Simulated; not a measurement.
Take ZnSe in the zinc blende structure (space group F-43m, No. 216; a = 5.733 Å) as the base. Axes: x, y, z lie along the cube axes.

Level of theory: PBE, PAW, cutoff 420 eV, no SOC, earlier PAW set.

A first run, uniaxial strain ε_yy = −1.76 %, gives secant values C11 ≈ 81 GPa and C12 ≈ 48 GPa from its stress. A second run applies isotropic strain −0.49 %.

Question: What does linear elasticity predict for the bulk modulus −ΔP/(ΔV/V₀) in the second run, and what does the run give?

Answer: Linear elasticity: (C11 + 2 C12)/3 = 59 GPa. The run gives 59 GPa; any difference comes from nonlinear terms at these strains and numerical noise.

Stability against distortions was not tested.
